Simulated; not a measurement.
## Gaps and masses across 8 crystals of space group Fm-3m

All by PBE, rigid bands; geometry: cell and atoms relaxed with PBE.

| Crystal | volume per atom (Å³) | band gap | electron conductivity mass | hole conductivity mass | E_g(mₑ/m* − 1) |
|---|---|---|---|---|---|
| BaS | 33.2 | 2.23 eV | 0.46 mₑ | 0.91 mₑ | - |
| CaS | 23.3 | 2.38 eV | 0.44 mₑ | 0.88 mₑ | - |
| MgS | 17.9 | 2.76 eV | 0.36 mₑ | 1.05 mₑ | - |
| CaO | 14.1 | 3.66 eV | 0.58 mₑ | 1.44 mₑ | - |
| MgO | 9.6 | 4.46 eV | 0.35 mₑ | 2.4 mₑ | 8.4 eV |
| NaCl | 23.1 | 5.00 eV | 0.41 mₑ | 3.4 mₑ | 7.1 eV |
| LiCl | 17.1 | 6.26 eV | 0.48 mₑ | 1.84 mₑ | 6.7 eV |
| LiF | 8.4 | 8.83 eV | 0.88 mₑ | 3.7 mₑ | - |

The last column is given only for crystals whose electrons sit in one nearly round valley (density-of-states mass close to the conductivity mass). It is left out for LiF, though its conduction band minimum is also a single valley, at Γ.

### Question
Does the electron mass follow the gap, and the gap the size of the cell?

### Answer
The mass follows the gap weakly at most (rank correlation 0.33), and the gap follows the volume per atom loosely and inversely (-0.74). Rows with one valley and with several are mixed here. Lightest electrons: MgO (Fm-3m); heaviest: LiF (Fm-3m).

Masses are for dilute carriers at 300 K, harmonic means over directions unless an axis is named. Spin-orbit coupling is left out.

Formula and space group known from diffraction (Crystallography Open Database), not checked to be the room-temperature form: BaS (Fm-3m).
